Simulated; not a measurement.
We consider LaCl₃ (P6₃/m, No. 176; cell taken from a computed entry), described by LDA (PAW).

Settings: plane-wave cutoff 500 eV, 6×6×10 k mesh (along the axes of the cell as run), gaussian smearing 0.02 eV, scalar-relativistic PAW data made under PBE.

Computed at the level's own relaxed cell.

### Question
Predict the volume per atom, equilibrium lattice constant a, c axis length and band gap.

### Answer

* **volume per atom**: 24.78 Å³/atom
* **equilibrium lattice constant a**: 7.314 Å
* **c axis length**: 4.279 Å
* **band gap**: 3.90 eV (on the SCF k mesh)

Note: the relaxation could not lower the start's symmetry, so the cell can be a saddle point above a distorted one.

Spin–orbit coupling is not included.

Computed values are for the static lattice.

The result took roughly 4 core-minutes.
